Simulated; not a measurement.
## LaWN3: element substitutions

Take LaWN3 (space group R3c, No. 161; a = 5.648 Å, c = 13.729 Å (hexagonal axes); relaxed here with PBEsol from a computed database's structure, its experimental status unchecked) as the base.

Each row replaces one element on all its sites; cell and atoms are relaxed.

All numbers come from an electronic-structure code, PBEsol, PAW, cutoff 420 eV, no SOC.

```tsv
case	band gap	shortest interatomic distance	density
base	0.99 eV	189.7 pm	9.58 g/cm³
W → Ge	zero	194.2 pm	7.19 g/cm³
W → Mo	1.07 eV	186.2 pm	7.24 g/cm³
W → Hf	zero	212.0 pm	8.56 g/cm³
```

Spin-orbit coupling, missing from the scalar runs, can matter with W. Whether these cells are dynamically stable was not tested. As relaxed here, LaGeN3 and LaHfN3 are hypothetical phases, not in the database extracts checked. For LaMoN3 in this form, whether it has been made was not checked. The final runs are not spin-polarised. LaGeN3 (to Pm-3m) and LaHfN3 (to R-3c) changed shape or symmetry markedly on relaxing and may have left the parent's structure type.
